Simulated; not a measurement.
Terminations of the (100) face of zinc-blende GaSb against the chemical potential of Sb. Δμ(Sb) runs from -0.32 eV (Ga-rich) to 0 (Sb-rich), a span set by the bulk's formation energy; reservoirs: alpha gallium, rhombohedral Sb. Values are surface energies in J/m², without vibrational terms. Labels give the top and bottom planes; both are relaxed in a 1×1 cell, which rules out the dimer reconstructions of the real face, and other terminations than these are not in the comparison.

Computed with PBE (plane waves to 420 eV, PAW).

Terminations: Sb / Sb (excess 1 Sb); Ga / Ga (excess 1 Ga).

Q: Which termination is lowest at each limit, and at what surface energy?

A: Ga-rich: Ga / Ga (excess 1 Ga), 1.05 J/m², but Sb / Sb is almost level with it there, too close for the 6×6 k-mesh to settle the order; Sb-rich: Sb / Sb (excess 1 Sb), 0.93 J/m².
